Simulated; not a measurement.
System: fluorite PtAl2. Method: LDA (plane waves, PAW).

Settings: plane-wave cutoff 520 eV, 20×20×20 k mesh, Fermi–Dirac smearing of 0.093 eV, scalar-relativistic PAW data made under PBE.

Computed at the level's own relaxed cell.

Hill averages of the elastic tensor: K = 145.5 GPa, G = 43.4 GPa. Volume 16.711 Å³/atom, mean atomic mass 83.016 u.

Work out the density, the sound velocities of a polycrystal and the elastic Debye temperature, and Pugh's ratio at this level.

ρ = 1.66054 × 83.016/16.711 = 8.249 g/cm³. v_l = √[(K + 4G/3)/ρ] = 4.965 km/s and v_t = √(G/ρ) = 2.294 km/s. The mean follows from 3/v_m³ = 1/v_l³ + 2/v_t³: v_m = 2.584 km/s. Θ_D = (ħ/k_B) v_m (6π²/V)^(1/3) = 76.38 K Å s/km × 2.584 × 1.5246 Å⁻¹ = 301 K, counting all atoms of the cell. K/G = 3.35, to be set beside Pugh's rough bound of 1.75 between brittle and ductile metals.
